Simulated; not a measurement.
H on the 1x1 (0001) surface of WC-type MoN (cut with top plane Mo), one in a 1x1 cell, energies for each (7.1 Å²). Energies are against ½ H2(g), without zero-point or thermal terms; each row is named by its start.

Host crystal: WC-type MoN, a metal or without a clear band gap (PBE).

Level of theory: PBE (plane waves to 420 eV, PAW).

Task: Which site binds most strongly?
A) over N at depth 1.4 Å
B) hollow Mo-Mo-Mo
C) top Mo

Result: B, hollow Mo-Mo-Mo. Adsorption energies: hollow Mo-Mo-Mo -1.03 eV; over N at depth 1.4 Å -0.69 eV; top Mo -0.03 eV.
